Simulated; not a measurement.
WC (Fm-3m, No. 225; start mp-13136; another space group than a measured phase of this formula), treated with PBEsol (plane waves, PAW).

The input as run:

Input:
```yaml
crystal:
  lattice:
    - [0.0, 2.1872337509, 2.1872337509]
    - [2.1872337509, 0.0, 2.1872337509]
    - [2.1872337509, 2.1872337509, 0.0]
  atoms:
    - { symbol: W, position: [0.0, 0.0, 0.0] }
    - { symbol: C, position: [0.5, 0.5, 0.5] }
basis:
  ecutwfc: 520
  ecutrho_ratio: 4
  xc_grid: 2
kpoints:
  mp_grid: { grid: [22, 22, 22] }
hamiltonian:
  xc: pbesol
  dispersion: none
  pseudopotentials: { paw: { folder: ./paw }, kind: paw }
scf:
  occupations: { method: fermi_dirac, width: 0.05 }
output:
  forces: true
  stress: true
  eigenvalues: true
relax:
  f_tol: 0.004
  escape_saddle: false
  max_steps: 80
```

From the output:

```
WARN output.stress: scf.convergence.dr2_threshold = 1e-7 eV (the SCF's general default) is looser than the 2e-10 eV advised for a printed stress (1e-10 eV for …
Relaxation: its limit of steps is 80 (relax.max_steps)
Crystal: 2 atoms, lattice volume = 20.927 Å³
Basis set: ecut = 520 eV, 537 PW (Γ), exchange–correlation on 48×48×48 points (8 copies of the dense FFT grid, shifted against one another)
Bands: 13, of which v1, the nominal top of the filled ones, is band 9 counted from 1 (8 counted from 0)
Symmetry: 48 space group operations
Space group: Fm-3m (ITA 225), of the structure as read, at distance tolerance 2.8e-5 Å
k-points: 328 of 10648
Initial density: superposition of atomic densities (chi_scale 0.1, normalization cell, long waves kept (reshape's long-wave potential 0.00 eV rms))
Functional: x = pbesol(κ = 0.804, μ = 0.12345679012345678), c = pbesol(β = 0.046)
SCF iter   1: F=—  HF=-10505.316952 eV  |F-HF|=—  |Δ(HF+E_count)|=         —  Δρ=1.41e-1  dr2=5.84e0
SCF iter   2: F=—  HF=-10504.672833 eV  |F-HF|=—  |Δ(HF+E_count)|=   6.44e-1  Δρ=1.06e-1  dr2=3.32e0
  ...
SCF iter   6: F=—  HF=-10503.837778 eV  |F-HF|=—  |Δ(HF+E_count)|=   4.16e-7  Δρ=2.20e-5  dr2=1.37e-7
SCF iter   7: F=-10503.837778 eV  HF=-10503.837778 eV  |F-HF|=8.73e-10  |Δ(HF+E_count)|=   3.33e-8  Δρ=2.78e-6  dr2=1.22e-9
SCF 1 converged in 7 iterations: F = -10503.837778 eV  dr2 = 1.22e-9
relax step   1: F+E_penalty+E_count = -10503.83777768 eV  Δ(F+E_penalty+E_count) = +0.000e0 eV  max|allowed force component| = 1.657e-29 eV/Å  Δτ_max = 0.0000 Å  (7 SCF iters, accepted)
SCF converged after 7 iterations
Free energy (F): -10503.837778 eV
Internal energy: -10503.829005 eV  (E = F + TS)
E sigma→0 (E₀):  -10503.833391 eV
Fermi energy:    21.652752 eV
--- Forces (eV/Å), atoms counted from 1 ---
  atom   1  W     -0.00000000     0.00000000     0.00000000
  atom   2  C      0.00000000     0.00000000     0.00000000
--- Stress (GPa, compression-positive) ---
       -7.412637      -0.000000       0.000000
        0.000000      -7.412637       0.000000
        0.000000      -0.000000      -7.412637
  P = ⅓ Tr σ = -7.4126 GPa (-74.126 kbar)
```

The cell is one volume of an energy–volume scan, off the minimum.

The PAW data were made under PBE.

Note: the run has no spin polarisation, so it can have missed a magnetic state. Note: the relaxation could not lower the start's symmetry, so the cell can be a saddle point above a distorted one.

A start named mp-… is a Materials Project structure, which can be a computed phase never made.

The program is an electronic-structure code.
